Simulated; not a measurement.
End structure of the (113) surface of silicon, from a spin-polarised start, 1 pair of surface atoms bonded, H on both atoms of one pair (paired Si at depth 0.0 Å) alone (bottom of the slab: built like the top, H on every dangling bond, free):

```xyz
42
Lattice="7.7357 0.0000 0.0000 1.9339 6.4141 0.0000 0.0000 0.0000 32.5000" Properties=species:S:1:pos:R:3 pbc="T T T"
Si     0.7103     0.0632     9.5912
Si     3.1311     0.0288     9.5738
Si     3.7934     2.2821     9.8790
Si     7.8133     2.3268     9.8939
Si     1.9508     2.9999    11.1549
Si     5.7905     2.8431    11.0361
Si     5.7373     5.1933    11.4738
Si     1.9898     5.3067    11.5435
Si     3.8920     5.8180    12.8288
Si     7.7084     5.8422    12.6705
Si     5.7916     1.7468    13.1312
Si     1.9461     1.7554    13.1782
Si     3.8826     2.3349    14.4001
Si     7.7226     2.3283    14.3855
Si     7.7314     4.6748    14.7640
Si     3.8711     4.6508    14.8551
Si     5.8018     5.2479    16.0438
Si     1.9339     5.2479    16.0438
Si     7.7357     1.1662    16.4562
Si     3.8679     1.1662    16.4562
Si     5.8061     1.7378    17.7374
Si     1.9305     1.7625    17.6486
Si     1.9178     4.0794    18.0988
Si     5.8171     4.0851    18.1122
Si     7.7460     4.6695    19.3649
Si     3.8569     4.6657    19.3120
Si     1.9100     0.5970    19.6809
Si     5.8276     0.5723    19.8370
Si     7.7976     1.2201    21.0348
Si     3.8125     1.1149    20.9629
Si     3.8544     3.4246    21.3527
Si     7.7451     3.5724    21.4766
Si     2.0127     4.1632    22.5837
Si     5.7214     4.1269    22.5753
Si     3.1529    -0.0471    22.9270
Si     0.7394    -0.0219    22.9475
H      2.0963     5.8754     8.3277
H      5.5692     5.8657     8.2811
H      3.7805     3.0043     8.5576
H      7.8260     3.0560     8.5772
H      3.7136     0.5648    24.1787
H      0.2196     0.5692    24.2266
```

Model: 42-atom slab, 16.3 Å thick at the start with caps and adatoms, 4x5x1 mesh, Fermi-Dirac 0.025 eV, dipole correction, 4 atoms held, the rest relaxed; no symmetry held; spin-polarised from one start with parallel moments (other orders not tried), ending with about 2.0 μB a cell; orders that need a larger cell were not tried, no spin-orbit, no U. In PBE it lies 0.11 eV a 1x1 cell over the lowest computed structure of the same composition (1 pair of surface atoms bonded, H on all but both atoms of one pair (paired Si at depth 0.0 Å), spin-polarised start).

### Question
Give the highest filled level below the top vacuum level at the level PBE.

### Answer
4.62 eV

### Question
What gap of the slab on its k-mesh does PBE give?

### Answer
0.35 eV
